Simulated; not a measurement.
The reference is MgSe in the rock salt structure (space group Fm-3m, No. 225; a = 5.4722 Å).

The other end (x = 1) is CaSe in the rock salt structure (space group Fm-3m, No. 225): 26.12 Å³/atom, gap 2.52 eV.

Method: Kohn–Sham DFT with the r2SCAN functional, run with PAW and 500 eV plane waves, scalar-relativistic without spin-orbit coupling.

Ca replaces a fraction x of Mg; each row is one arrangement (x, atoms in the cell, starting space group or random), fully relaxed.

One change was made to it. Results:

| quantity | base | after |
|---|---|---|
| mean first-shell distances | – | Mg–Se 2.797 Å (end compound 2.736 Å), Ca–Se 2.921 Å (end compound 2.967 Å) |
| mixing energy | – | +27 meV/atom |
| band gap | 2.48 eV | 2.88 eV |
| deviation of the volume from the linear (Vegard-type) interpolation | – | +0.1 % |

Q: What was done to the base?
A) x(Ca) = 0.333, 6 atoms, I4/mmm
B) x(Ca) = 0.5, 8 atoms, Pmmn
C) x(Ca) = 0.667, 6 atoms, I4/mmm

A: B, x(Ca) = 0.5, 8 atoms, Pmmn. For comparison, the mixing energy in the other runs: x(Ca) = 0.667, 6 atoms, I4/mmm gives +42 meV/atom; x(Ca) = 0.333, 6 atoms, I4/mmm gives +44 meV/atom.

Each cell is one ordered arrangement of few atoms, which overstates ordering effects compared with a random alloy. No phonon test of stability was made.
